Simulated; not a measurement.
# How the cohesive energy of fluorite HfO2 (high-temperature phase) moves with the method

No measured value is used here.

| level (code) | value (eV/atom) | cell (Å³/atom) |
|---|---|---|
| LDA | 8.86 | 10.42 |
| PBE | (withheld) | 11.04 |
| r²SCAN | 7.74 | 10.79 |
| HSE06 | 7.41 | 10.77 |

Q: Some entries are withheld; supply them.

A: 
- PBE, value (eV/atom): 7.59

Density-functional levels without +SOC have no spin–orbit coupling, which shifts binding energies of heavy elements. LDA, PBE, r²SCAN, HSE06: symmetry holds this phase in the static calculation, where it need not be a minimum. HSE06: the free atom's electronic state is in doubt. Each level is taken at its own relaxed cell. Cutoffs and k meshes differ between the levels. The program's density-functional and Hartree–Fock values are scalar-relativistic unless marked +SOC, with PAW data made under PBE.
